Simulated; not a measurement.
Take Rh$_{2}$O$_{3}$ in the corundum structure (space group R-3c, No. 167; a = 5.109 Å, c = 13.822 Å (hexagonal axes)) as the base.

Method: plane-wave PAW DFT at the PBEsol level (unnamed code 420 eV), no spin-orbit coupling.

One change was made to it. Results:

| quantity | base | after |
|---|---|---|
| shortest interatomic distance | 2.022 Å | 1.923 Å |
| c/a ratio | 2.705 | 2.889 |

Task: Name the change that was made.
A) Rh → Pb
B) Rh → As
C) O → N

Result: C, O → N. For comparison, the shortest interatomic distance in the other runs: Rh → Pb gives 2.305 Å; Rh → As gives 1.901 Å.

No phonon test of stability was made. As relaxed here, Rh2N3, Pb2O3 and As2O3 are hypothetical phases, not in the database extracts checked. All final runs are without spin polarisation. As2O3 changed shape or symmetry markedly on relaxing and may have left the parent's structure type.
